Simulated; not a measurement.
A structure of (Sn,Pb)O2 alloy cell PbSnO4 (rutile start) off equilibrium:

```
CELL_PARAMETERS angstrom
      4.95669     4.95669     0.00000
     -4.95663     4.95663     0.00000
      0.00000     0.00000     6.68986
ATOMIC_POSITIONS crystal
  Sn 0.00000 0.00000 0.99529
  Sn 0.00000 0.00000 0.50471
  Pb 0.50000 0.50000 0.99573
  Pb 0.50000 0.50000 0.50427
  Pb 0.50000 0.00000 0.25000
  Sn 0.50000 0.00000 0.75000
  Pb 0.00000 0.50000 0.25000
  Sn 0.00000 0.50000 0.75000
  O  0.30146 0.00000 0.98818
  O  0.30146 0.00000 0.51182
  O  0.81123 0.50000 0.98913
  O  0.81123 0.50000 0.51088
  O  0.50000 0.30620 0.25000
  O  0.50000 0.29530 0.75000
  O  0.00000 0.81765 0.25000
  O  0.00000 0.80719 0.75000
  O  0.50000 0.69380 0.25000
  O  0.50000 0.70471 0.75000
  O  0.00000 0.18235 0.25000
  O  0.00000 0.19281 0.75000
  O  0.69854 0.00000 0.98818
  O  0.69854 0.00000 0.51182
  O  0.18877 0.50000 0.98913
  O  0.18877 0.50000 0.51088
```

Calculation: PBE (plane waves to 420 eV, PAW). No spin–orbit coupling. Its k-point mesh 4×4×4, Fermi–Dirac width 0.01 eV.

Problem. What forces act on the atoms (eV/Å, in the order given), and what is the pressure?

Solution. 
```json
[
 {"atom": "Sn1", "Fx": "0.000", "Fy": "0.000", "Fz": "0.068"},
 {"atom": "Sn2", "Fx": "0.000", "Fy": "0.000", "Fz": "-0.068"},
 {"atom": "Pb3", "Fx": "0.000", "Fy": "0.000", "Fz": "0.010"},
 {"atom": "Pb4", "Fx": "0.000", "Fy": "0.000", "Fz": "-0.010"},
 {"atom": "Pb5", "Fx": "0.000", "Fy": "0.000", "Fz": "0.000"},
 {"atom": "Sn6", "Fx": "0.000", "Fy": "0.000", "Fz": "0.000"},
 {"atom": "Pb7", "Fx": "0.000", "Fy": "0.000", "Fz": "0.000"},
 {"atom": "Sn8", "Fx": "0.000", "Fy": "0.000", "Fz": "0.000"},
 {"atom": "O9", "Fx": "0.154", "Fy": "0.154", "Fz": "0.085"},
 {"atom": "O10", "Fx": "0.154", "Fy": "0.154", "Fz": "-0.085"},
 {"atom": "O11", "Fx": "-0.031", "Fy": "-0.031", "Fz": "0.014"},
 {"atom": "O12", "Fx": "-0.031", "Fy": "-0.031", "Fz": "-0.014"},
 {"atom": "O13", "Fx": "-0.131", "Fy": "0.131", "Fz": "0.000"},
 {"atom": "O14", "Fx": "-0.212", "Fy": "0.212", "Fz": "0.000"},
 {"atom": "O15", "Fx": "0.096", "Fy": "-0.096", "Fz": "0.000"},
 {"atom": "O16", "Fx": "-0.012", "Fy": "0.012", "Fz": "0.000"},
 {"atom": "O17", "Fx": "0.131", "Fy": "-0.131", "Fz": "0.000"},
 {"atom": "O18", "Fx": "0.212", "Fy": "-0.212", "Fz": "0.000"},
 {"atom": "O19", "Fx": "-0.096", "Fy": "0.096", "Fz": "0.000"},
 {"atom": "O20", "Fx": "0.012", "Fy": "-0.012", "Fz": "0.000"},
 {"atom": "O21", "Fx": "-0.154", "Fy": "-0.154", "Fz": "0.085"},
 {"atom": "O22", "Fx": "-0.154", "Fy": "-0.154", "Fz": "-0.085"},
 {"atom": "O23", "Fx": "0.031", "Fy": "0.031", "Fz": "0.014"},
 {"atom": "O24", "Fx": "0.031", "Fy": "0.031", "Fz": "-0.014"}
]
```

Pressure: -0.63 GPa.
